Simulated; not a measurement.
Consider the following.

```xyz
2
Lattice="0.0000 3.0748 3.0748 3.0748 0.0000 3.0748 3.0748 3.0748 0.0000" Properties=species:S:1:pos:R:3 pbc="T T T"
Ga     0.0000     0.0000     0.0000
Sb     1.5374     1.5374     1.5374
```

These are PBE with spin-orbit coupling, rigid bands (plane waves, PAW) values and carry that method's errors. Condition of this run: hydrostatic pressure of -0.9 GPa (compression positive) (the target of the relaxation). Cell: cell and atoms relaxed with PBEsol, then loaded as said.

Q: Is this a good metal at this level?

A: No. No gap shows, but r2SCAN opens one on the same cell, so the missing gap may be the functional's error (that test had no spin-orbit coupling). N(E_F) = 0.0029 states/eV a cell at 300 K and the Drude plasma energy along the best axis is 0.148 eV, tens of times under that of a simple or noble metal.
